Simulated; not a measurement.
AlB2-type AlB2 was calculated with PBEsol (plane waves, PAW).

Numerical settings: plane-wave cutoff 520 eV, 24×24×18 k mesh (along the axes of the cell as run), Fermi–Dirac smearing 0.05 eV, scalar-relativistic PAW data made under PBE.

Energies at three volumes about the minimum:

```json
[
 {"V (Å³/atom)": "8.300", "E − E_lowest (meV/atom)": "2.02"},
 {"V (Å³/atom)": "8.469", "E − E_lowest (meV/atom)": "0.00"},
 {"V (Å³/atom)": "8.639", "E − E_lowest (meV/atom)": "1.89"}
]
```

Task: Fit a parabola by hand: where is the minimum, and what is the bulk modulus?

Result: Slopes: (0.00 − 2.02)/(8.469 − 8.300) = -11.953 and (1.89 − 0.00)/(8.639 − 8.469) = 11.118 meV/Å³. Curvature E″ = 2 × (11.118 − (-11.953))/(8.639 − 8.300) = 136.112 meV/Å⁶. From the middle of the first interval, the slope vanishes at V0 = 8.3845 − (-11.953)/136.112 = 8.472 Å³/atom. B = V0 E″ = 8.472 × 136.112 meV/Å³ × 0.1602 GPa per meV/Å³ = 185 GPa. The full Birch–Murnaghan fit to all volumes gives V0 = 8.469 Å³/atom and B0 = 184 GPa.

Shape and atoms are relaxed at each volume.

Measured, for comparison: bulk modulus 170 ± 1 GPa (300 K, no zero-point or thermal correction, Al-deficient sample, Al0.89B2; as tabulated in Loa et al. (2002), arXiv:cond-mat/0206051). Computed (rounded) less measured: bulk modulus +8 %. A static lattice is as a rule a little smaller and stiffer than an uncorrected measurement, which can account for part of this.

Note: the bulk modulus comes from volumes at which shape and atoms were relaxed.
